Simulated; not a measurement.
Input:

```
CELL_PARAMETERS angstrom
      3.99619     0.00000     0.00000
      0.00000     3.99619     0.00000
      0.00000     0.00000     3.99619
ATOMIC_POSITIONS crystal
  K  0.00000 0.00000 0.00000
  Nb 0.50000 0.50000 0.50000
  O  0.00000 0.50000 0.50000
  O  0.50000 0.00000 0.50000
  O  0.50000 0.50000 0.00000
```

These are r2SCAN with spin-orbit coupling, rigid bands (plane waves, PAW) values and carry that method's errors. How the cell was made: cell and atoms relaxed with r2SCAN.

### Question
What conductivity effective mass do dilute electrons have at 300 K?

### Answer
0.50 mₑ.

### Question
What conductivity effective mass do dilute holes have at 300 K?

### Answer
2.0 mₑ.

### Question
And the band gap?

### Answer
1.90 eV at this level; semilocal functionals usually fall short of the measured gap.

Rigid bands, one relaxation time for all states, no polarons.

KNbO3 (Pm-3m): a high-temperature phase held by its symmetry.
